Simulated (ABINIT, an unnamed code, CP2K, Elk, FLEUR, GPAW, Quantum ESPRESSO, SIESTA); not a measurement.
# One structure in several programs: GaN (F-43m, 2 atoms in the cell)

Self-consistent single point, at a second geometry (lattice scaled by 0.98). First geometry:

```yaml
crystal:
  lattice:
    - [0.00000, 2.30195, 2.30195]
    - [2.30195, 0.00000, 2.30195]
    - [2.30195, 2.30195, 0.00000]
  atoms:
    - { symbol: Ga, position: [0.00000, 0.00000, 0.00000] }
    - { symbol: N, position: [0.75000, 0.75000, 0.75000] }
```

Shared settings, as the unnamed code writes them: kpoints.mp_grid.grid = 6 6 6; scf.occupations.method = fixed. Potentials and cutoffs stand in the table.

```json
[
 {"code": "Elk", "model": "PBE, all-electron FP-LAPW, Elk's shipped species files, APW+lo basis with extra local orbitals", "ΔF from the first geometry (meV/atom)": "-3.9", "pressure (GPa)": "–", "gap on the mesh (eV)": "1.681", "cutoff": "rgkmax 7.5"},
 {"code": "unnamed code", "model": "PBE, PAW files", "ΔF from the first geometry (meV/atom)": "-4.4", "pressure (GPa)": "4.11", "gap on the mesh (eV)": "1.696", "cutoff": "default"},
 {"code": "ABINIT", "model": "PBE, norm-conserving pseudopotentials (PseudoDojo nc-sr-05 PBE standard)", "ΔF from the first geometry (meV/atom)": "-3.8", "pressure (GPa)": "4.54", "gap on the mesh (eV)": "1.736", "cutoff": "42 Ha"},
 {"code": "GPAW", "model": "PBE, GPAW PAW datasets PBE (gpaw-data 1.0.1)", "ΔF from the first geometry (meV/atom)": "25.2", "pressure (GPa)": "–", "gap on the mesh (eV)": "1.815", "cutoff": "950 eV"},
 {"code": "CP2K", "model": "PBE, GPW, DZVP-MOLOPT-SR-GTH basis, GTH-PBE potentials (GTH_POTENTIALS)", "ΔF from the first geometry (meV/atom)": "5.0", "pressure (GPa)": "6.72", "gap on the mesh (eV)": "1.687", "cutoff": "grid 600 Ry"},
 {"code": "SIESTA", "model": "GGA PBE, numerical atomic orbitals DZP, PseudoDojo PBE standard norm-conserving potentials (rewritten from UPF to PSML)", "ΔF from the first geometry (meV/atom)": "10.3", "pressure (GPa)": "7.95", "gap on the mesh (eV)": "1.767", "cutoff": "grid 350 Ry"},
 {"code": "Quantum ESPRESSO", "model": "PBE, GBRV 1.5 ultrasoft (PBE) pseudopotentials", "ΔF from the first geometry (meV/atom)": "-2.6", "pressure (GPa)": "4.41", "gap on the mesh (eV)": "1.719", "cutoff": "50 Ry"},
 {"code": "FLEUR", "model": "PBE, all-electron FLAPW (FLEUR), scalar-relativistic valence", "ΔF from the first geometry (meV/atom)": "-2.5", "pressure (GPa)": "–", "gap on the mesh (eV)": "1.698", "cutoff": "Kmax 4.7 1/bohr"}
]
```

A dash marks a value that a program does not give, or that is left out as unsure.

Gaps are read on the mesh.

The spread over the programs that give each value: ΔF from the first geometry within 29.6 meV/atom; pressure within 3.84 GPa; gap on the mesh within 0.134 eV. GPAW sets the upper end of the spread in ΔF: its 25.2 meV/atom has the opposite sign to the values of the other plane-wave and all-electron programs, which lie between -4.4 and -2.5. The cause was not traced, so this value should be taken as a suspect outlier, not as the usual scatter between programs under PBE.

CP2K and SIESTA use small atom-centred bases, whose incompleteness enters pressures, forces and empty levels differently from a plane-wave cutoff. Elk and FLEUR treat all electrons, but the usual bases taken here (sphere radii, linearisation, local orbitals, empty states) were not tested for convergence, so the values are no reference for the others. The unnamed code's pressure is given at a fixed set of plane waves, as the other plane-wave codes print theirs; with its correction for the finite basis it is 4.40 GPa (the shift of 0.29 GPa shows how far the cutoff is from converged). The pressure of GPAW is left out: its cutoff lies under the one at which its stress was checked. In the pressure, CP2K (by 2.31) and SIESTA (by 3.54) lie more than 1 GPa from the median of the plane-wave programs.

The starting cell comes from a database of computed structures (which also holds hypothetical and non-ambient phases and stackings), without a prior relaxation at this level. Its lattice was rescaled by a random factor within 2.5 % of one. For this run, on top of that: lattice scaled by 0.98.

Keys are those of the unnamed code.
